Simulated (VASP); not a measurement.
KZnF3: energy against strain

KZnF3 (cubic perovskite, Pm-3m, 13.364 Å³/atom and stress up to 0.01 GPa in the relaxed cell, cube axes along x, y and z) under an equal strain ε along x and y, with z held. PBEsol in VASP (plane waves, PAW), 600 eV, 8×8×8 Γ-centred mesh, Gaussian smearing 0.05 eV; ions are relaxed, or left where forces stay under 0.02 eV/Å, within the symmetry of each cell.

Here s stands for strain and y for E less E0.

| strain (%) | E less E0 (meV/atom) |
|---|---|
| -3.00 | ? |
| -1.50 | 4.63 |
| -1.00 | 2.20 |
| -0.50 | 0.68 |
| 0.00 | 0.00 |
| 0.50 | 0.13 |
| 1.00 | 0.99 |
| 1.50 | 2.56 |

Problem. Using a parabola, estimate the missing y at s = -3.00 from the other rows, showing the fit.

Solution. Least squares gives y = 0.002 - 0.6557·s + 1.5962·s². Residuals (row less fit): 0.053, -0.054, -0.049, -0.002, 0.057, 0.047, -0.050; standard error 0.063 (degrees of freedom: 4). Twice the quadratic coefficient over the volume, 2 × 1.5962 meV × 10⁴ × 0.1602 / 13.364 Å³, is the elastic constants 2(C11 + C12) = 383 ± 7 GPa (± standard error of the fit, which holds the terms cut off). The slope at zero strain, where the computed stress is near zero, comes mostly from Pulay stress: the computed stress leaves out that the number of plane waves at a fixed cutoff grows with the cell, so a cell relaxed on it ends slightly too small, and the energy at fixed cutoff still falls on stretching. At the withheld row, y = 0.002 - 0.6557 × (-3.0) + 1.5962 × (-3.0)² = 16.335 meV/atom. The calculation gives 17.69 meV/atom, 1.355 meV/atom above the prediction (7.7 % of the range of y in the table). The row lies outside the fitted rows, so this is an extrapolation. From the scatter of the fitted rows alone, a prediction at this place has a standard error of 0.242 meV/atom, so the miss is 5.6 times that.

A polynomial of degree 3 through the 12 other runs of the series gives 17.64 there, so most of the miss is curvature that the fit leaves out. The primitive cell can neither tilt nor turn polar against its symmetry, as such crystals can under strain. Rows are the converged runs of the series near zero and its far end, less any whose ions stayed unrelaxed beside relaxed ones; series whose fitted rows scatter by over a few per cent of the range, as at a crossing or softening among them, aren't shown in this form. Most that stay on the fit to the last digits aren't either.
